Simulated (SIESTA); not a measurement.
## A self-consistent single point of CaO (Fm-3m, 2 atoms in the cell) with SIESTA

Computed with SIESTA 5.4.2 with GGA PBE, numerical atomic orbitals DZP, PseudoDojo PBE standard norm-conserving potentials (rewritten from UPF to PSML).

Input as run:

```
# files in the folder: Ca.psml O.psml (PseudoDojo PBE standard)
SystemName  CaO
SystemLabel CaO

NumberOfAtoms                2
NumberOfSpecies              2
%block ChemicalSpeciesLabel
  1 20 Ca
  2 8 O
%endblock ChemicalSpeciesLabel
LatticeConstant              3.411387 Ang
%block LatticeVectors
     0.000000000    0.707106816    0.707106816
     0.707106816    0.000000000    0.707106816
     0.707106816    0.707106816    0.000000000
%endblock LatticeVectors
AtomicCoordinatesFormat      Bohr
%block AtomicCoordinatesAndAtomicSpecies
     0.000000000    0.000000000    0.000000000  1
     4.558425704    4.558425704    4.558425704  2
%endblock AtomicCoordinatesAndAtomicSpecies

XC.functional                GGA
XC.authors                   PBE
PAO.BasisSize                DZP
PAO.EnergyShift              0.005 Ry
MeshCutoff                   300 Ry
%block kgrid.MonkhorstPack
    8   0   0  0.0
    0   8   0  0.0
    0   0   8  0.0
%endblock kgrid.MonkhorstPack
OccupationFunction           FD
ElectronicTemperature        20.0 meV

MaxSCFIterations             150
SCF.Mixer.Method             Pulay
SCF.Mixer.Weight             0.25
SCF.Mixer.History            6
SCF.DM.Tolerance             1.0E-05
Diag.ParallelOverK           true
WriteForces                  true
```

Output, abridged:

```
reinit: Reading from file input.fdf

reinit: System Name: CaO
reinit: System Label: CaO

coor:   Atomic-coordinates input format  =     Cartesian coordinates
coor:                                            (in Bohr units)

siesta: Atomic coordinates (Bohr) and species
siesta:      0.00000   0.00000   0.00000  1        1
siesta:      4.55843   4.55843   4.55843  2        2

siesta: System type = bulk

initatomlists: Number of atoms, orbitals, and projectors:      2    22    31

siesta: ******************** Simulation parameters ****************************
redata: Spin configuration                          = none
redata: Time-Reversal Symmetry                      = T
redata: Number of Atomic Species                    =        2
redata: Mesh Cutoff                                 =   300.0000 Ry
redata: Net charge of the system                    =     0.0000 |e|
redata: Min. number of SCF Iter                     =        0
redata: Max. number of SCF Iter                     =      150
redata: SCF convergence failure will abort job
redata: SCF mix quantity                            = Hamiltonian
redata: Mix DM or H after convergence               =   F
redata: Recompute H after scf cycle                 =   F
redata: Mix DM in first SCF step                    =   T
redata: No kicks to SCF
redata: DM Mixing Weight for Kicks                  =     0.5000
redata: Require Harris convergence for SCF          =   F
redata: Harris energy tolerance for SCF             =     0.000100 eV
redata: Require DM convergence for SCF              =   T
redata: DM tolerance for SCF                        =     0.000010
redata: Require EDM convergence for SCF             =   F
redata: EDM tolerance for SCF                       =     0.001000 eV
redata: Require H convergence for SCF               =   T
redata: Hamiltonian tolerance for SCF               =     0.001000 eV
redata: Require (free) Energy convergence for SCF   =   F
redata: (free) Energy tolerance for SCF             =     0.000100 eV
redata: Using DFT-D3 dispersion                     =   F
redata: Using Saved Data (generic)                  =   F
redata: Method of Calculation                       = Diagonalization
redata: Electronic Temperature                      =   232.0904 K
redata: Number of TDED substeps                     =        3
redata: Dynamics option                             = Single-point calculation
redata: Save all siesta data in one NC              =   F
redata: ***********************************************************************

%block SCF.Mixers
  Pulay
%endblock SCF.Mixers

%block SCF.Mixer.Pulay
  # Mixing method
  method pulay
  variant stable

  # Mixing options
  weight 0.2500
  weight.linear 0.2500
  history 6
%endblock SCF.Mixer.Pulay

DM_history_depth set to one: no extrapolation allowed by default for geometry relaxation
Size of DM history Fstack: 1
Total number of electrons:    16.000000
Total ionic charge:    16.000000

* ProcessorY, Blocksize:    1  23

* Orbital distribution balance (max,min):    22    22

k-point displ. along   1 input, could be:     0.00    0.50
k-point displ. along   2 input, could be:     0.00    0.50
k-point displ. along   3 input, could be:     0.00    0.50
 Kpoints in:          320 . Kpoints trimmed:          296

siesta: k-grid: Number of k-points = 296
siesta: k-points from Monkhorst-Pack grid
siesta: k-cutoff (effective) =    13.646 Ang
siesta: k-point supercell and displacements
siesta: k-grid:     8     0     0      0.000
siesta: k-grid:     0     8     0      0.000
siesta: k-grid:     0     0     8      0.000

diag: Algorithm                                     = D&C
diag: Parallel over k                               =   F
diag: Use parallel 2D distribution                  =   F
diag: Parallel block-size                           = 23
diag: Parallel distribution                         =     1 x     1
diag: Used triangular part                          = Lower
diag: Absolute tolerance                            =  0.100E-15
diag: Orthogonalization factor                      =  0.100E-05
diag: Memory factor                                 =  1.0000

superc: Internal auxiliary supercell:     7 x     7 x     7  =     343
superc: Number of atoms, orbitals, and projectors:    686   7546  10633

                        Single-point calculation

superc: Internal auxiliary supercell:     7 x     7 x     7  =     343
superc: Number of atoms, orbitals, and projectors:    686   7546  10633

outcell: Unit cell vectors (Ang):
        0.000000    2.412215    2.412215
        2.412215    0.000000    2.412215
        2.412215    2.412215    0.000000

outcell: Cell vector modules (Ang)   :    3.411387    3.411387    3.411387
outcell: Cell angles (23,13,12) (deg):     60.0000     60.0000     60.0000
outcell: Cell volume (Ang**3)        :     28.0723
new_DM -- step:     1
Initializing Density Matrix...

Attempting to read DM from file... Failed...
DM filled with atomic data:

InitMesh: MESH = 30 x 30 x 30 = 27000
InitMesh: Mesh cutoff (required, used) =   300.000   320.608 Ry

stepf: Fermi-Dirac step function

        iscf     Eharris(eV)        E_KS(eV)     FreeEng(eV)     dDmax    Ef(eV) dHmax(eV)
   scf:    1    -1486.538053    -1501.901612    -1501.901612  1.437520 -9.673807 11.624529
   scf:    2    -1506.641266    -1504.787354    -1504.787354  0.459164 -6.004763  3.398162
   scf:    3    -1505.134251    -1505.066906    -1505.066906  0.193437 -6.603965  0.489905
   scf:    4    -1505.057833    -1505.067762    -1505.067762  0.058733 -6.994988  0.505336
   scf:    5    -1505.057650    -1505.069365    -1505.069365  0.050435 -7.023055  0.399545
   scf:    6    -1505.074938    -1505.073554    -1505.073554  0.026187 -6.999203  0.002795
   scf:    7    -1505.073555    -1505.073554    -1505.073554  0.000145 -6.997784  0.001025
   scf:    8    -1505.073554    -1505.073554    -1505.073554  0.000082 -6.996974  0.000088
   scf:    9    -1505.073554    -1505.073554    -1505.073554  0.000006 -6.997020  0.000029

SCF Convergence by DM+H criterion
max |DM_out - DM_in|         :     0.0000063031
max |H_out - H_in|      (eV) :     0.0000286400
SCF cycle converged after 9 iterations

Using DM_out to compute the final energy and forces

siesta: E_KS(eV) =            -1505.0736

siesta: E_KS - E_eggbox =     -1505.0736

siesta: Atomic forces (eV/Ang):
     1    0.000000    0.000000    0.000000
     2   -0.000000   -0.000000   -0.000000
   Tot   -0.000000   -0.000000   -0.000000
   Max    0.000000
   Res    0.000000    sqrt( Sum f_i^2 / 3N )
   Max    0.000000    constrained

Stress tensor Voigt[x,y,z,yz,xz,xy] (kbar):      -84.45      -84.45      -84.45       -0.09       -0.09       -0.09
(Free)E + p*V (eV/cell)    -1503.5938
Target enthalpy (eV/cell)    -1505.0736

siesta: Program's energy decomposition (eV):
siesta: Ebs     =      -376.325837
siesta: Eions   =      2314.542498
siesta: Ena     =       434.779935
siesta: Ekin    =       664.493225
siesta: Enl     =        20.686897
siesta: Eso     =         0.000000
siesta: Edftu   =         0.000000
siesta: DEna    =         4.324878
siesta: DUscf   =         1.191855
siesta: DUext   =         0.000000
siesta: Ex      =      -295.476750
siesta: Ec      =       -20.531097
siesta: Exc     =      -316.007848
siesta: Eharris =     -1505.073554
siesta: Etot    =     -1505.073554
siesta: FreeEng =     -1505.073554

siesta: Stress tensor (static) (eV/Ang**3):
siesta:    -0.052712   -0.000054   -0.000054
siesta:    -0.000054   -0.052712   -0.000054
siesta:    -0.000054   -0.000054   -0.052712

siesta: Cell volume =         28.072303 Ang**3

siesta: Pressure (static):
siesta:                Solid            Molecule  Units
siesta:           0.00057410          0.00057410  Ry/Bohr**3
siesta:           0.05271152          0.05271153  eV/Ang**3
siesta:          84.45316677         84.45318726  kBar
```

The run converged in 9 iterations.

The starting cell has typed, rounded lattice constants, without a prior relaxation at this level. Its lattice was rescaled by up to half a per cent. Values carry the incompleteness of an atom-centred basis. With a pressure of about 8 GPa the cell is away from its equilibrium volume at this level.
